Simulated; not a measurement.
Given:

End structure of the (110) surface of zinc-blende HgTe in its 1x1 cell (cut with top plane Hg + Te, bottom plane Hg + Te), outermost plane spacing 2.35 Å in the ideal cut:

```xyz
12
Lattice="4.7018 0.0000 0.0000 0.0000 6.6493 0.0000 0.0000 0.0000 28.0000" Properties=species:S:1:pos:R:3 pbc="T T T"
Hg     2.3509     3.6394     8.7633
Te     0.0000     4.9326     7.8878
Hg     0.0000    -0.0610    10.1752
Te     2.3509     1.5428    10.6235
Hg     2.3509     3.3071    13.0450
Te     0.0000     4.9241    12.6923
Hg     0.0000    -0.0174    14.9548
Te     2.3509     1.5995    15.3079
Hg     2.3509     3.2636    17.8243
Te     0.0000     4.8677    17.3769
Hg     0.0000     0.3151    19.2368
Te     2.3509     1.6084    20.1122
```

Slab: 12 atoms, Hg6Te6, 11.8 Å thick at the start; k 6x4x1, smearing 0.025 eV, dipole-corrected; all atoms relaxed; held to the start's symmetry, so lower structures may exist; no spin, no spin-orbit, no U.

Task: What highest filled level below the top vacuum level does PBE give?

Result: 4.92 eV

Task: Give the surface energy (mean of both faces) at the level PBE.

Result: 0.11 J/m²

Task: Estimate the gap of the slab on its k-mesh that PBE returns for this input.

Result: 0.28 eV
